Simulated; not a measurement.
## Pb, response to strain

Take Pb in the fcc (Cu type) structure (space group Fm-3m, No. 225; a = 4.934 Å; relaxed with 0.1 eV smearing) as the base. Axes: x, y, z lie along the cube axes.

Strains are applied to the cell and any free atomic positions relax; under biaxial strain the out-of-plane vector relaxes too.

Method: plane-wave PAW DFT at the PBEsol level (unnamed code 420 eV), without spin-orbit coupling.

Notes on the quantities. pressure: mean of the normal stresses, compression positive; energy relative to the base: free energy F.

| change | pressure | ratio −ε⊥/ε∥ | shortest interatomic distance | energy relative to the base |
|---|---|---|---|---|
| base | 0.0 GPa | – | 3.489 Å | 0 meV/atom |
| biaxial strain −2.50 %, plane normal [111], relaxed out of plane | 1.5 GPa | 0.94 | 3.402 Å | ? |
| biaxial strain −2.08 %, plane normal [111], relaxed out of plane | 1.2 GPa | 0.92 | 3.416 Å | +6.9 meV/atom |
| biaxial strain −1.67 %, plane normal [111], relaxed out of plane | 1.0 GPa | 0.92 | 3.431 Å | +4.3 meV/atom |
| biaxial strain −1.25 %, plane normal [111], relaxed out of plane | 0.7 GPa | 0.91 | 3.445 Å | +2.4 meV/atom |
| biaxial strain −0.83 %, plane normal [111], relaxed out of plane | 0.5 GPa | ? | 3.460 Å | +1.0 meV/atom |
| biaxial strain −0.42 %, plane normal [111], relaxed out of plane | 0.2 GPa | – | 3.474 Å | +0.3 meV/atom |
| biaxial strain +0.83 %, plane normal [111], relaxed out of plane | ? | 0.92 | 3.481 Å | +1.0 meV/atom |
| biaxial strain +1.25 %, plane normal [111], relaxed out of plane | -0.6 GPa | 0.92 | 3.477 Å | +2.1 meV/atom |
| biaxial strain +2.50 %, plane normal [111], relaxed out of plane | -1.0 GPa | 0.94 | 3.464 Å | +7.9 meV/atom |

Problem. Fill in the withheld entries from the trend.

Solution. 
- biaxial strain −2.50 %, plane normal [111], relaxed out of plane, energy relative to the base: +10 meV/atom
- biaxial strain −0.83 %, plane normal [111], relaxed out of plane, ratio −ε⊥/ε∥: 0.90
- biaxial strain +0.83 %, plane normal [111], relaxed out of plane, pressure: -0.4 GPa

Whether these cells are dynamically stable was not tested.
